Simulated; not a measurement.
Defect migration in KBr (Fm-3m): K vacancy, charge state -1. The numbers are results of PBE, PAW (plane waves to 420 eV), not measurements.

Settings: 64 host sites, the relaxed PBE lattice, the Γ point alone, smearing 0.01 eV, spin-restricted, no image-charge correction. No zero-point or tunnelling terms. The charge state is imposed; whether it is stable for some Fermi level was not computed. Forms of the defect that were not tried may lie lower.

Barriers: single points on a 2×2×2 k-point mesh shifted by half a step at the bands' geometries.

The step: a nearby K atom hops onto the vacant site. Atoms about the jump, Cartesian Å from the middle of the jump, before and after:

| atom | x0 | y0 | z0 | x1 | y1 | z1 |
|---|---|---|---|---|---|---|
| K1 | 0.00 | 1.60 | 1.60 | 0.00 | -1.60 | -1.60 |
| Br2 | 0.00 | -1.68 | 1.82 | 0.00 | -1.82 | 1.68 |
| Br3 | 0.01 | 1.81 | -1.69 | 0.00 | 1.68 | -1.82 |
| Br4 | -3.36 | 1.68 | 1.68 | -3.49 | 1.67 | 1.68 |
| Br5 | -3.49 | -1.69 | -1.68 | -3.36 | -1.69 | -1.69 |
| Br6 | 3.50 | -1.69 | -1.68 | 3.37 | -1.70 | -1.69 |
| Br7 | 3.37 | 1.68 | 1.68 | 3.50 | 1.67 | 1.68 |

Q: Predict the transition state.

A: 
```csv
atom,x,y,z
K1,-0.02,0.00,0.00
Br2,0.00,-2.12,2.12
Br3,0.00,2.12,-2.12
Br4,-3.34,1.52,1.52
Br5,-3.34,-1.53,-1.53
Br6,3.33,-1.53,-1.53
Br7,3.34,1.53,1.53
```
It lies 0.61 eV above the start and 0.61 eV above the end. The saddle point's order was not checked, and it lies on a symmetry element of the cell, where a band can be held.
